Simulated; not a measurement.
Structure of liquid or glassy (it is in mid-quench) Si₁₈B₆O₄₅ (periodic cell): The frame is taken from the quench, at a set temperature of 1350 K (mean kinetic temperature of the ramp that ends there 1436 K), run with the CHGNet potential and a short-range wall. O atoms were pushed apart under 1.9 Å during the dynamics, to hinder bonds among them. The volume is set by the preparation, not predicted. It is a model cell: composition and starting density were chosen by hand, and all elements were melted together. The stretch lasted under a few ps.

```yaml
crystal:
  lattice:
    - [9.77793, 0.00000, 0.00000]
    - [0.00000, 9.77793, 0.00000]
    - [0.00000, 0.00000, 9.77793]
  atoms:
    - { symbol: Si, position: [0.89324, 0.63388, 0.03361] }
    - { symbol: Si, position: [0.48079, 0.25378, 0.28329] }
    - { symbol: Si, position: [0.21031, 0.27888, 0.33440] }
    - { symbol: Si, position: [0.10344, 0.82555, 0.58803] }
    - { symbol: Si, position: [0.70216, 0.34132, 0.49674] }
    - { symbol: Si, position: [0.82808, 0.93241, 0.46131] }
    - { symbol: Si, position: [0.82621, 0.35913, 0.04681] }
    - { symbol: Si, position: [0.97186, 0.20744, 0.56281] }
    - { symbol: Si, position: [0.53788, 0.18988, 0.72951] }
    - { symbol: Si, position: [0.35076, 0.88518, 0.95193] }
    - { symbol: Si, position: [0.07066, 0.21874, 0.13448] }
    - { symbol: Si, position: [0.26023, 0.76451, 0.36168] }
    - { symbol: Si, position: [0.32209, 0.98462, 0.64811] }
    - { symbol: Si, position: [0.17205, 0.69529, 0.09270] }
    - { symbol: Si, position: [0.72179, 0.99075, 0.88428] }
    - { symbol: Si, position: [0.52839, 0.37325, 0.99686] }
    - { symbol: Si, position: [0.72618, 0.85937, 0.16406] }
    - { symbol: Si, position: [0.96183, 0.20542, 0.87362] }
    - { symbol: B, position: [0.36492, 0.99458, 0.23599] }
    - { symbol: B, position: [0.61424, 0.59761, 0.51105] }
    - { symbol: B, position: [0.56989, 0.83362, 0.58899] }
    - { symbol: B, position: [0.42022, 0.64633, 0.99592] }
    - { symbol: B, position: [0.53056, 0.70533, 0.30563] }
    - { symbol: B, position: [0.91571, 0.77807, 0.81739] }
    - { symbol: O, position: [0.65893, 0.48976, 0.57059] }
    - { symbol: O, position: [0.19897, 0.81692, 0.99460] }
    - { symbol: O, position: [0.64987, 0.23187, 0.59983] }
    - { symbol: O, position: [0.36097, 0.98851, 0.09212] }
    - { symbol: O, position: [0.52089, 0.30230, 0.85631] }
    - { symbol: O, position: [0.89392, 0.08613, 0.48122] }
    - { symbol: O, position: [0.50391, 0.53484, 0.98889] }
    - { symbol: O, position: [0.66236, 0.95852, 0.04599] }
    - { symbol: O, position: [0.63416, 0.30006, 0.35130] }
    - { symbol: O, position: [0.38511, 0.13922, 0.66260] }
    - { symbol: O, position: [0.92769, 0.35697, 0.92417] }
    - { symbol: O, position: [0.05013, 0.76984, 0.73999] }
    - { symbol: O, position: [0.78489, 0.89407, 0.30930] }
    - { symbol: O, position: [0.67961, 0.30904, 0.02883] }
    - { symbol: O, position: [0.55540, 0.69439, 0.60527] }
    - { symbol: O, position: [0.91002, 0.25789, 0.17902] }
    - { symbol: O, position: [0.04195, 0.57205, 0.04160] }
    - { symbol: O, position: [0.83837, 0.77023, 0.10213] }
    - { symbol: O, position: [0.13080, 0.36789, 0.21642] }
    - { symbol: O, position: [0.61937, 0.61578, 0.37001] }
    - { symbol: O, position: [0.17008, 0.12251, 0.23554] }
    - { symbol: O, position: [0.36278, 0.32082, 0.38472] }
    - { symbol: O, position: [0.18772, 0.70638, 0.49579] }
    - { symbol: O, position: [0.56843, 0.78820, 0.19533] }
    - { symbol: O, position: [0.12074, 0.26111, 0.48448] }
    - { symbol: O, position: [0.15977, 0.99226, 0.58465] }
    - { symbol: O, position: [0.44929, 0.10064, 0.30290] }
    - { symbol: O, position: [0.68142, 0.89775, 0.53999] }
    - { symbol: O, position: [0.59216, 0.03776, 0.78753] }
    - { symbol: O, position: [0.28016, 0.92839, 0.80271] }
    - { symbol: O, position: [0.86311, 0.33871, 0.51193] }
    - { symbol: O, position: [0.46081, 0.76191, 0.92516] }
    - { symbol: O, position: [0.31946, 0.60003, 0.08044] }
    - { symbol: O, position: [0.14837, 0.70475, 0.26367] }
    - { symbol: O, position: [0.45372, 0.31780, 0.13998] }
    - { symbol: O, position: [0.85011, 0.09531, 0.90180] }
    - { symbol: O, position: [0.85620, 0.64567, 0.86175] }
    - { symbol: O, position: [0.45945, 0.92069, 0.60243] }
    - { symbol: O, position: [0.01199, 0.19257, 0.71892] }
    - { symbol: O, position: [0.82713, 0.87313, 0.79985] }
    - { symbol: O, position: [0.30924, 0.92076, 0.34307] }
    - { symbol: O, position: [0.78774, 0.51547, 0.09310] }
    - { symbol: O, position: [0.96115, 0.83891, 0.51257] }
    - { symbol: O, position: [0.09645, 0.16187, 0.98759] }
    - { symbol: O, position: [0.40528, 0.68306, 0.34820] }
```

These are PBE, scalar-relativistic without spin-orbit coupling (plane waves to 420 eV, PAW) values and carry that method's errors. Sampling: the zone centre alone; Fermi-Dirac width 0.1 eV; no spin polarisation.

Q: What static pressure (without the ions' kinetic part) does the frame have on this sampling and cutoff?

A: 2.97 GPa

Q: Which atoms bear the largest forces, and how large is the r.m.s. force component?

A: O27 (6.88 eV/Å along [-0.49, -0.44, 0.75]), B24 (6.66 eV/Å along [0.34, -0.82, -0.45]), Si7 (6.59 eV/Å along [0.13, 0.11, 0.99]), Si14 (6.29 eV/Å along [-0.06, -0.95, 0.30]), Si8 (6.26 eV/Å along [0.18, 0.53, -0.83]), O29 (5.86 eV/Å along [-0.29, -0.42, -0.86]), O64 (5.58 eV/Å along [-0.63, 0.76, 0.14]), O41 (5.37 eV/Å along [0.73, 0.63, 0.27]). The r.m.s. component is 2.05 eV/Å.
